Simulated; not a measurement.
Starting structure for a constructed model of the (110) surface of bcc Nb, a cell of two sites (a+b, b-a) surface alloy, In on one Nb site of the top plane (bottom of the slab: a bare face, its two planes held).

```xyz
12
Lattice="1.9115 2.7033 0.0000 -3.8231 2.7033 0.0000 0.0000 0.0000 28.0000" Properties=species:S:1:pos:R:3 pbc="T T T"
Nb     0.9558     1.3517     8.1801
Nb    -1.9115     1.3517     8.1801
Nb     0.0000     0.0000    10.5213
Nb    -0.9558     2.7033    10.5213
Nb     0.9558     1.3517    12.8624
Nb    -1.9115     1.3517    12.8624
Nb     0.0000     0.0000    15.2036
Nb    -0.9558     2.7033    15.2036
Nb     0.9558     1.3517    17.5447
Nb    -1.9115     1.3517    17.5447
In     0.0000     0.0000    19.8199
Nb    -0.9558     2.7033    19.8199
```

The numbers are results of PBE (plane waves to 420 eV, PAW), not measurements.

Set-up: 12 atoms, 11.6 Å thick at the start; mesh 11x8x1; 0.1 eV smearing; dipole correction on; 4 atoms held, the rest relaxed; held to the start's symmetry, so lower structures may exist; no spin, no spin-orbit, no U. Held atoms (counted from 1): 1, 2, 3, 4.

Which atoms move most when this structure relaxes, how far, and what energy is gained?

the energy falls by 0.32 eV. It is one candidate, not shown to be the stable structure of the face. Moves over a fifth of the largest (Å, atoms counted from 1):

```csv
atom,Δx,Δy,Δz
In11,0.00,0.00,0.32
Nb12,0.00,0.00,-0.16
Nb9,0.00,0.00,-0.07
```

Path of the relaxation:

```tsv
step	E − E_final (eV)	largest force component (eV/Å)
1	0.317	1.717
2	0.063	0.631
3	0.017	0.433
4	0.001	0.067
5	0.000	0.010
```
